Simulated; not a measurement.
CdSe, response to strain

The reference is CdSe in the zinc blende structure (space group F-43m, No. 216).

```yaml
crystal:
  lattice:
    - [0.00000, 3.06658, 3.06658]
    - [3.06658, 0.00000, 3.06658]
    - [3.06658, 3.06658, 0.00000]
  atoms:
    - { symbol: Cd, position: [0.00000, 0.00000, 0.00000] }
    - { symbol: Se, position: [0.25000, 0.25000, 0.25000] }
```

Cartesian axes are those of the cell as printed.

Strains are applied to the cell and any free atomic positions relax; under biaxial strain the out-of-plane vector relaxes too.

Method: Kohn–Sham DFT with the r2SCAN functional, run with PAW and 500 eV plane waves, spin-orbit coupling left out.

Candidates:
(a) biaxial strain −2.00 %, plane normal [001], relaxed out of plane
(b) biaxial strain −0.50 %, plane normal [001], relaxed out of plane
(c) biaxial strain −1.00 %, plane normal [001], relaxed out of plane

### Question
Order them by out-of-plane strain, lowest first.

### Answer
(b) biaxial strain −0.50 %, plane normal [001], relaxed out of plane (+0.73 %), (c) biaxial strain −1.00 %, plane normal [001], relaxed out of plane (+1.45 %), (a) biaxial strain −2.00 %, plane normal [001], relaxed out of plane (+2.85 %)

Stability against distortions was not tested.
